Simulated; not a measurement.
Model: Si(111) 1x1 surface, 6 top atoms, 3 bilayers, bottom bilayer H-capped and fixed, every top atom capped by H; cell 11.5 x 6.6 Å; two neighbouring H replaced by OH; about 7 Å thick over the host's atoms, 18 atoms held. Method: PBE-D3(BJ) (plane waves to 420 eV, PAW). k mesh 1 x 2 x 1. The slab states were run without spin polarisation. Results hold for this slab, coverage and mesh. No zero-point or entropy terms are included. Each state was relaxed from one prepared geometry.

End state of this step: TMG exchanges a ligand with a surface O-H group and alkane forms. Atoms near the product:

```csv
atom,x (Å),y (Å),z (Å)
H(29),3.848,-0.044,10.977
H(44),7.671,0.091,11.009
O(46),5.355,3.355,11.170
H(47),5.726,1.210,12.826
H(49),3.035,3.351,11.451
Ga(a0),5.838,-2.621,12.813
C(a1),4.209,-2.367,13.872
H(a2),3.633,-3.302,13.894
H(a3),4.432,-2.065,14.902
H(a4),3.579,-1.600,13.402
C(a5),7.751,-2.392,13.128
H(a6),7.946,-2.073,14.158
H(a7),8.267,-3.341,12.939
H(a8),8.161,-1.646,12.436
C(a9),6.076,0.936,13.829
H(a10),6.152,1.821,14.473
H(a11),5.360,0.240,14.281
H(a12),7.063,0.469,13.753
```

Question: What energy does it take to move CH4 into the gas, one a cell, with the surface relaxed behind it, and what are its closest contacts before it leaves?

Answer: 0.22 eV. Its closest contacts to the rest of the cell: H(a11)...H(a3) 2.56 Å, H(a11)...H(a4) 2.71 Å, H(a12)...H(a6) 2.72 Å.

Here TMG is trimethylgallium.
